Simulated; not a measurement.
## BaS, response to strain

Take BaS in the rock salt structure (space group Fm-3m, No. 225; a = 6.4288 Å) as the base.

Strains are applied to the cell and any free atomic positions relax.

The values are results of Kohn–Sham DFT with the PBE functional, run with PAW and 420 eV plane waves, spin-orbit coupling left out, not measurements.

Notes on the quantities. energy relative to the base: free energy F.

| isotropic strain (%) | energy relative to the base (meV/atom) |
|---|---|
| -3 | 38.8 |
| -2.5 | 26.4 |
| -2 | ? |
| -0.5 | 1.0 |
| 0 | 0.0 |
| 0.5 | 1.0 |
| 1.5 | 8.4 |
| 2.5 | 22.5 |
| 3 | 31.8 |

### Question
Fit ΔE = Aε² + Bε³ (ε in %) to the rows shown and predict the withheld row.

### Answer
Least squares on the printed values gives A = 3.92 and B = -0.13 meV/atom (largest residual 0.1 meV/atom); this predicts 16.7 meV/atom, and the run gives 16.6 meV/atom, in agreement.

No phonon test of stability was made.
